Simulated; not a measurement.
Response to strain in MgS

The parent structure is MgS in the rock salt structure (space group Fm-3m, No. 225; a = 5.1820 Å). Axes: x, y, z lie along the cube axes.

Strains are applied to the cell and any free atomic positions relax; under biaxial strain the out-of-plane vector relaxes too.

Level of theory: PBEsol, PAW, cutoff 420 eV, scalar-relativistic without spin-orbit coupling.

Candidates:
(a) biaxial strain −1.25 %, plane normal [111], relaxed out of plane
(b) biaxial strain +2.08 %, plane normal [111], relaxed out of plane
(c) biaxial strain −1.67 %, plane normal [111], relaxed out of plane
(d) biaxial strain +0.42 %, plane normal [111], relaxed out of plane
(e) biaxial strain +1.25 %, plane normal [111], relaxed out of plane

**Question.** Order them by out-of-plane strain, highest first.

**Answer.** (c) biaxial strain −1.67 %, plane normal [111], relaxed out of plane (+0.94 %), (a) biaxial strain −1.25 %, plane normal [111], relaxed out of plane (+0.70 %), (d) biaxial strain +0.42 %, plane normal [111], relaxed out of plane (-0.24 %), (e) biaxial strain +1.25 %, plane normal [111], relaxed out of plane (-0.70 %), (b) biaxial strain +2.08 %, plane normal [111], relaxed out of plane (-1.16 %)

Whether these cells are dynamically stable was not tested.
